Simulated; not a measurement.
Start of a relaxation of Cu-slab on hBN (a run towards one local minimum of the spacing) (facing atoms over hollows or bridges; layers strained to one cell):

```
CELL_PARAMETERS angstrom
      2.50882     0.00000     0.00000
     -1.25441     2.17270     0.00000
      0.00000     0.00000    27.28300
ATOMIC_POSITIONS crystal
  B  0.33333 0.66667 0.32988
  N  0.66667 0.33333 0.32988
  Cu 0.00000 0.00000 0.44350
  Cu 0.66667 0.33333 0.51905
  Cu 0.33333 0.66667 0.59459
  Cu 0.00000 0.00000 0.67014
```

Calculation: PBE+D3(BJ) (plane waves to 420 eV, PAW). No spin–orbit coupling. Its k-point mesh 21×21×1, Fermi–Dirac width 0.05 eV. A dipole correction is on.

Held fixed: the whole cell; x and y of atoms 5, 6 are held; free forces relaxed under 0.012 eV/Å.

**Question.** What does it relax into, and how much energy is released?

**Answer.** The energy falls by 0.009 eV, and the end has space group P3m1, which the start had and the run cannot lower; the largest move of an atom within the cell is 0.133 Å (N2).

```
CELL_PARAMETERS angstrom
      2.50882     0.00000     0.00000
     -1.25441     2.17270     0.00000
      0.00000     0.00000    27.28300
ATOMIC_POSITIONS crystal
  B  0.33333 0.66667 0.32532
  N  0.66667 0.33333 0.32501
  Cu 0.00000 0.00000 0.44499
  Cu 0.66667 0.33333 0.52131
  Cu 0.33333 0.66667 0.59694
  Cu 0.00000 0.00000 0.67346
```
